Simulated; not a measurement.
# What uniaxial strain ε_zz = −0.47 % does to NbN

The reference is NbN in the rock salt structure (space group Fm-3m, No. 225; a = 4.4122 Å; relaxed with 0.1 eV smearing). Axes: x, y, z lie along the cube axes.

It is then changed as follows: the cell is compressed by 0.47 % along z with no lateral relaxation, atoms relaxed at fixed cell.

Calculations: unnamed code, r2SCAN, PAW, cutoff 500 eV, scalar-relativistic without spin-orbit coupling, earlier PAW set. Γ-centred 23×23×23 mesh, Fermi–Dirac width 0.1 eV.

The volume per atom decreases by 0.05 Å³ to 10.69 Å³ and the shortest interatomic distance decreases by 0.010 Å, from 2.206 Å to 2.196 Å. The energy goes up by 0.5 meV/atom and the pressure (mean of the normal stresses, compression positive) goes from zero to 1.5 GPa. The band gap remains zero and the stress (xx, yy, zz, yz, xz, xy; compression positive) is (0.7, 0.7, 3.3, 0.0, 0.0, 0.0) GPa.

Whether these cells are dynamically stable was not tested. The final runs are not spin-polarised.
